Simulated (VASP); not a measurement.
## ZnSe: stress against strain

ZnSe (zinc blende, F-43m, 23.569 Å³/atom and stress up to 0.15 GPa in the relaxed cell, cube axes along x, y and z) under a strain ε along a cube axis (axis z), the other axes held. PBE in VASP (plane waves, PAW), 480 eV, 10×10×10 Γ-centred mesh, Gaussian smearing 0.05 eV; ions are relaxed, or left where forces stay under 0.02 eV/Å, within the symmetry of each cell. Stress is positive for a compressed cell.

Here s stands for strain and y for stress zz.

```csv
strain (%),stress zz (GPa)
-3.00,?
-1.50,1.38
-1.00,0.96
-0.50,0.55
0.00,0.15
0.50,-0.25
1.00,-0.65
1.50,-1.03
```

**Question.** Fit y against s with a straight line, and predict the withheld value at s = -3.00.

**Answer.** Means: s 0, y 0.159. About the means, the sum of products is -5.6250 and the sum of squares of s is 7.0000; the slope is their ratio. Least squares gives y = 0.159 - 0.8036·s. Residuals (row less fit): 0.016, -0.003, -0.011, -0.009, -0.007, -0.005, 0.016; standard error 0.013 (degrees of freedom: 5). The slope gives the elastic constant C11 = 80.4 ± 0.5 GPa (± standard error of the fit, which holds the terms cut off). At the withheld row, y = 0.159 - 0.8036 × (-3.0) = 2.570 GPa. The calculation gives 2.65 GPa, 0.080 GPa above the prediction (2.2 % of the range of y in the table). The row lies outside the fitted rows, so this is an extrapolation. From the scatter of the fitted rows alone, a prediction at this place has a standard error of 0.020 GPa, so the miss is 4.0 times that.

A polynomial of degree 2 through the 12 other runs of the series gives 2.65 there, so most of the miss is curvature that the fit leaves out. Rows are the converged runs of the series near zero and its far end, less any whose ions stayed unrelaxed beside relaxed ones; series whose fitted rows scatter by over a few per cent of the range, as at a crossing or softening among them, aren't shown in this form. Most that stay on the fit to the last digits aren't either.
